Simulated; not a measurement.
ZnO 12R (hcch) (a stacking that need not occur in nature), space group R3m.

```
CELL_PARAMETERS angstrom
      3.27141     0.00000     0.00000
     -1.63570     2.83312     0.00000
      0.00000     0.00000    31.89609
ATOMIC_POSITIONS crystal
  Zn 0.00000 0.00000 0.99984
  O  0.00000 0.00000 0.06255
  Zn 0.66667 0.33333 0.08310
  O  0.66667 0.33333 0.14596
  Zn 0.33333 0.66667 0.16653
  O  0.33333 0.66667 0.22941
  Zn 0.00000 0.00000 0.24994
  O  0.00000 0.00000 0.31266
  Zn 0.33333 0.66667 0.33317
  O  0.33333 0.66667 0.39589
  Zn 0.00000 0.00000 0.41644
  O  0.00000 0.00000 0.47930
  Zn 0.66667 0.33333 0.49987
  O  0.66667 0.33333 0.56274
  Zn 0.33333 0.66667 0.58327
  O  0.33333 0.66667 0.64599
  Zn 0.66667 0.33333 0.66651
  O  0.66667 0.33333 0.72922
  Zn 0.33333 0.66667 0.74977
  O  0.33333 0.66667 0.81263
  Zn 0.00000 0.00000 0.83320
  O  0.00000 0.00000 0.89607
  Zn 0.66667 0.33333 0.91660
  O  0.66667 0.33333 0.97933
```

Level of theory: PBE (plane waves to 420 eV, PAW). No spin–orbit coupling; PBE gaps are too small against experiment. Its k-point mesh 9×9×1, Fermi–Dirac width 0.01 eV.

Q: List the levels next to the gap at Γ of this cell's own (folded) zone, from the top of the valence band (the table ends after a fixed count of bands, which can cut a degenerate set).

A: 
```tsv
band	E − E_v (eV)
v4	-0.048
v3	-0.039
v2	0.000
v1	0.000
c1	0.686
c2	1.329
c3	1.329
c4	2.299
```
